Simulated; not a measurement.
# Y₂F (model structure, started from the Ca2N type, R-3m, No. 166, 3 atoms in the cell)

Level of theory: PBE (plane waves, PAW).

Run with plane-wave cutoff 520 eV, 18×18×18 k mesh, Fermi–Dirac smearing 0.05 eV, scalar-relativistic PAW data made under PBE.

Cell (relaxed at this level):

```yaml
crystal:
  lattice:
    - [1.82400, 1.05309, 5.81388]
    - [-1.82400, 1.05309, 5.81388]
    - [0.00000, -2.10618, 5.81388]
  atoms:
    - { symbol: Y, position: [0.75141, 0.75141, 0.75141] }
    - { symbol: Y, position: [0.24859, 0.24859, 0.24859] }
    - { symbol: F, position: [0.00000, 0.00000, 0.00000] }
```

- band gap = zero (no gap)

Note: the relaxation could raise the start's symmetry but not lower it, so the cell can be a saddle point.

Spin–orbit coupling is not included.

Computed values are for the static lattice.

Computing time: about 5 core-minutes (a rough figure).

A model structure was made by putting elements into a prototype or built by hand; it is no filed structure, need not be a known phase, and can be a saddle point held by its symmetry.
